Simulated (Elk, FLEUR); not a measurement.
A FLEUR input for a self-consistent single point of As (P-1, 2 atoms in the cell) (DFT, PBE, all-electron FLAPW (FLEUR), scalar-relativistic valence):

Input of the input generator:

```
scf As
&input film=f /
0.8905400612 -0.4549048246 0.0000000128
0.8905400612 0.4549048246 0.0000000128
0.6581660017 -0.0000000000 0.7528728406
7.8097327251
1.0 1.0 1.0

2
33 0.2513040000 0.2173320000 0.2147240000
33 0.7486960000 0.7826680000 0.7852760000

&comp jspins=1 /
&kpt div1=7 div2=7 div3=7 /
&end /
```

```xml
<?xml version="1.0" encoding="UTF-8" standalone="no"?>
<fleurInput fleurInputVersion="0.39">
   <comment>
      scf As                                                                                              
   </comment>
   <calculationSetup>
      <cutoffs Kmax="3.5" Gmax="14.0" GmaxXC="14.0" numbands="0"/>
      <scfLoop itmax="80" minDistance="0.00001" maxIterBroyd="40" imix="Anderson" alpha="0.05" precondParam="0.0" spinf="2.0"/>
      <coreElectrons ctail="T" frcor="F" kcrel="0" coretail_lmax="0"/>
      <xcFunctional name="pbe" relativisticCorrections="F"/>
      <magnetism jspins="1"/>
      <soc l_soc="F" theta="0.0" phi="0.0" spav="F"/>
      <expertModes spex="0" secvar="F"/>
      <geometryOptimization l_f="T" forcealpha="1.0" forcemix="BFGS" epsdisp="0.00001" epsforce="0.00001"/>
      <ldaU l_linMix="F" mixParam="0.05" spinf="1.0"/>
   </calculationSetup>
   <cell>
      <bzIntegration valenceElectrons="30.0" mode="hist" fermiSmearingEnergy="0.00183747">
         <kPointListSelection listName="default-1"/>
         <!-- k-points included here -->
         <xi:include xmlns:xi="http://www.w3.org/2001/XInclude" href="kpts.xml"> </xi:include>
      </bzIntegration>
      <!-- symmetry operations included here -->
      <xi:include xmlns:xi="http://www.w3.org/2001/XInclude" href="sym.xml"> </xi:include>
      <bulkLattice scale="1.0">
         <bravaisMatrix>
            <row-1>    6.9548798589661960    -3.5526850954844953     0.0000000999645789</row-1>
            <row-2>    6.9548798589661960     3.5526850954844953     0.0000000999645789</row-2>
            <row-3>    5.1401005620247116     0.0000000000000000     5.8797356610728162</row-3>
         </bravaisMatrix>
      </bulkLattice>
   </cell>
   <atomSpecies>
      <species name="Arsenic (As)" element="As" atomicNumber="33">
         <mtSphere radius="2.22" gridPoints="767" logIncrement="0.016"/>
         <atomicCutoffs lmax="8" lnonsphr="6"/>
         <electronConfig flipSpins="F">
            <coreConfig>(1s1/2) (2s1/2) (2p1/2) (2p3/2) (3s1/2) (3p1/2) (3p3/2)</coreConfig>
            <valenceConfig>(4s1/2) (3d3/2) (3d5/2) (4p1/2) (4p3/2)</valenceConfig>
            <stateOccupation state="(4p1/2)" spinUp="0.5" spinDown="0.5"/>
            <stateOccupation state="(4p3/2)" spinUp="1.0" spinDown="1.0"/>
         </electronConfig>
         <energyParameters s="4" p="4" d="3" f="4"/>
         <lo type="HELO" l="2" n="4" eDeriv="0"/>
      </species>
   </atomSpecies>
   <atomGroups>
      <atomGroup species="Arsenic (As)">
         <relPos label="                   1">.2513040000 .2173320000 .2147240000</relPos>
         <relPos label="                   2">-.2513040000 -.2173320000 -.2147240000</relPos>
         <force calculate="T" relaxXYZ="TTT"/>
      </atomGroup>
   </atomGroups>
   <output dos="F" band="F" slice="F">
      <checks vchk="F" cdinf="F"/>
      <bandDOS minEnergy="-.5*Htr" maxEnergy="0.5*Htr" sigma="0.015" storeEVData="T"/>
      <vacuumDOS vacdos="F" integ="F" star="F" nstars="0" locx1="0.0" locy1="0.0" locx2="0.0" locy2="0.0" nstm="0" tworkf="0.0"/>
      <unfoldingBand unfoldBand="F" supercellX="1" supercellY="1" supercellZ="1"/>
      <plotting iplot="0" polar="F">
         <plot TwoD="T" vec1="  1.0  0.0  0.0" vec2="  0.0  1.0  0.0" vec3="  0.0  0.0  1.0" zero="  0.0  0.0  0.0" file="plot"/>
      </plotting>
      <chargeDensitySlicing numkpt="0" minEigenval="0.0" maxEigenval="0.0" nnne="0" pallst="F"/>
      <specialOutput eonly="F"/>
      <magneticCircularDichroism mcd="F" energyLo="-10.0" energyUp="0.0"/>
   </output>
  <!-- We include the file relax.xml here to enable relaxations (see documentation) -->
  <xi:include xmlns:xi="http://www.w3.org/2001/XInclude" href="relax.xml"> <xi:fallback/> </xi:include>
</fleurInput>
```

Give the Elk input for the same structure, mesh, smearing and functional.

This is the input that was run; spellings and numerical settings could be chosen otherwise.

```
tasks
  0

xctype
  20

rmtscf
  0.93

swidth
  0.00183747

maxscl
  100

avec
    6.9548798587   -3.5526850957    0.0000001001
    6.9548798587    3.5526850957    0.0000001001
    5.1401005622    0.0000000000    5.8797356615

sppath
  './'

atoms
  1
  'As.in'
  2
  0.2513040000  0.2173320000  0.2147240000    0.0 0.0 0.0
  0.7486960000  0.7826680000  0.7852760000    0.0 0.0 0.0

ngridk
  7 7 7
```

Basis settings and potentials, where a program has them, do not carry over. This input uses DFT, PBE, all-electron FP-LAPW, Elk's shipped species files, default APW+lo basis.

The starting cell has typed, rounded lattice constants, without a prior relaxation at this level. For this run, on top of that: atoms moved at random.
